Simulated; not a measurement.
ZrC, response to strain

Consider ZrC in the rock salt structure (space group Fm-3m, No. 225; a = 4.6691 Å; relaxed with 0.1 eV smearing). Axes: x, y, z lie along the cube axes.

Strains are applied to the cell and any free atomic positions relax.

Calculations: PBEsol, PAW, 420 eV (no spin-orbit coupling).

Candidates:
(a) tensor shear ε_xy = +1.43 %
(b) tensor shear ε_xy = +0.86 %
(c) tensor shear ε_xy = +1.14 %

Notes on the quantities. energy relative to the base: free energy F.

Q: Order them by energy relative to the base, lowest first.

A: (b) tensor shear ε_xy = +0.86 % (+1.8 meV/atom), (c) tensor shear ε_xy = +1.14 % (+3.2 meV/atom), (a) tensor shear ε_xy = +1.43 % (+5.1 meV/atom)

Whether these cells are dynamically stable was not tested. The final runs are not spin-polarised.
